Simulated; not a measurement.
## KF, response to strain

Take KF in the rock salt structure (space group Fm-3m, No. 225; a = 5.4207 Å) as the base. Axes: x, y, z lie along the cube axes.

Strains are applied to the cell and any free atomic positions relax.

The values are results of PBE, no spin-orbit coupling, not measurements.

Notes on the quantities. pressure: mean of the normal stresses, compression positive.

```json
[
 {"variant": "base", "pressure": "0.00 GPa", "electron mass": "0.55 mₑ (at Γ)", "band gap": "5.96 eV"},
 {"variant": "uniaxial strain ε_zz = −3.00 %", "pressure": "1.03 GPa", "electron mass": "0.57 mₑ along z, 0.54 mₑ across (at Γ)", "band gap": "[?]"},
 {"variant": "uniaxial strain ε_zz = −2.50 %", "pressure": "0.83 GPa", "electron mass": "0.57 mₑ along z, 0.54 mₑ across (at Γ)", "band gap": "[?]"},
 {"variant": "uniaxial strain ε_zz = −2.00 %", "pressure": "0.65 GPa", "electron mass": "0.55 mₑ (at Γ)", "band gap": "6.04 eV"},
 {"variant": "uniaxial strain ε_zz = −1.00 %", "pressure": "0.31 GPa", "electron mass": "0.55 mₑ (at Γ)", "band gap": "6.00 eV"},
 {"variant": "uniaxial strain ε_zz = −0.50 %", "pressure": "0.15 GPa", "electron mass": "0.55 mₑ (at Γ)", "band gap": "5.98 eV"},
 {"variant": "uniaxial strain ε_zz = +0.50 %", "pressure": "-0.14 GPa", "electron mass": "0.55 mₑ (at Γ)", "band gap": "5.93 eV"},
 {"variant": "uniaxial strain ε_zz = +1.50 %", "pressure": "[?]", "electron mass": "0.55 mₑ (at Γ)", "band gap": "5.88 eV"},
 {"variant": "uniaxial strain ε_zz = +2.50 %", "pressure": "[?]", "electron mass": "–", "band gap": "5.83 eV"},
 {"variant": "uniaxial strain ε_zz = +3.00 %", "pressure": "-0.74 GPa", "electron mass": "–", "band gap": "5.80 eV"}
]
```

Task: What belongs in the blanks?

Result: 
- uniaxial strain ε_zz = −3.00 %, band gap: 6.08 eV
- uniaxial strain ε_zz = −2.50 %, band gap: 6.06 eV
- uniaxial strain ε_zz = +1.50 %, pressure: -0.40 GPa
- uniaxial strain ε_zz = +2.50 %, pressure: -0.63 GPa

Effective masses come from finite differences of ±0.01 Å⁻¹. Whether these cells are dynamically stable was not tested.
